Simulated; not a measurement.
## KF (rock salt type) under epitaxial strain on (001)

In-plane vectors held, the normal and the atoms relaxed at PBE; strains carry about 0.1 % of mesh error. Materials are held in the type named, stable or not.

Levels used, each named beside its values: PBE (plane waves to 420 eV, PAW); r2SCAN (plane waves to 500 eV, PAW); PBE with spin-orbit coupling (plane waves to 420 eV, PAW); HSE06 (plane waves to 420 eV, PAW); HSE06 with spin-orbit coupling (plane waves to 420 eV, PAW). Geometries and values that name no level are of the first. Values not marked SOC have no spin–orbit coupling; PBE gaps are too small against experiment. HSE06 ran on meshes of its own (6×6×4, 5×5×4, 4×4×3); its edges and gaps are taken over the mesh and over extra points off it, mostly where PBE has its edges.

```tsv
in-plane lattice of	strain a1 (%)	strain a2 (%)	strain along the normal (%)	PBE gap (eV)	HSE06 gap (eV)	HSE06+SOC gap (eV)
SrO	-4.15	-4.15	+2.25	6.23	8.24	–
MgS	-3.51	-3.51	+1.87	6.19	8.20	–
ScAs	+1.19	+1.19	-0.54	5.86	7.83	–
CdS	+1.39	+1.39	-0.64	5.84	7.82	7.80
MgSe	+1.62	+1.62	-0.73	5.82	7.79	7.78
LiBr	+1.66	+1.66	-0.79	5.82	7.79	–
BaO	+2.84	+2.84	-1.29	5.72	7.68	7.67
AgCl	+3.54	+3.54	-1.55	5.66	7.62	–
```
